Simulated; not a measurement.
# PBE-D3(BJ) against r2SCAN+rVV10: BaH2, 1 GPa uniaxial compression along x

Start from BaH2 (space group P-3m1, No. 164; a = 4.0355 Å, c = 3.4588 Å). Axes: x lies along a and z along c of the hexagonal cell.

(Cell as relaxed with PBE-D3(BJ).)

Levels (PAW): PBE-D3(BJ) (420 eV, no spin-orbit coupling); r2SCAN+rVV10 (500 eV, without spin-orbit coupling).

Each level relaxes its own structure.

```tsv
base	PBE-D3(BJ)	r2SCAN+rVV10
volume per atom	16.26 Å³	16.90 Å³
lattice parameter a	7.626 bohr	7.727 bohr
band gap	0.71 eV	1.15 eV
```

Modification: 1 GPa uniaxial compression along x; all other stress components relax to zero. At both levels the cell does not just strain elastically: it transforms to a different structure, of space group Immm (with PBE-D3(BJ), the cell edge along x shrinks from 4.04 to 3.53 Å). The values below are those of the transformed structure, and the energy change is mainly that of the transformation.

```csv
quantity,PBE-D3(BJ),r2SCAN+rVV10
hole mass (principal values),"0.15, 0.56, 0.64 mₑ",(withheld)
band gap,0.97 eV,(withheld)
energy relative to the base (free energy F),-102 meV/atom,(withheld)
```

**Question.** Predict the r2SCAN+rVV10 column.

**Answer.** 
- hole mass (principal values), r2SCAN+rVV10: 0.17, 0.57, 0.65 mₑ
- band gap, r2SCAN+rVV10: 1.34 eV
- energy relative to the base (free energy F), r2SCAN+rVV10: -109 meV/atom

PBE-D3(BJ)'s band gap lies 0.37 eV below r2SCAN+rVV10's; PBE-D3(BJ)'s energy relative to the base lies 6.9 meV/atom above r2SCAN+rVV10's. Neither level is exact; r2SCAN+rVV10 is the comparison here, not a measurement.

Effective masses come from finite differences of ±0.01 Å⁻¹. One number stands for values within 4 % of each other. Relaxations keep the symmetry that start and load share; stability was not tested. BaH2 in this structure type is a model phase that may not exist.
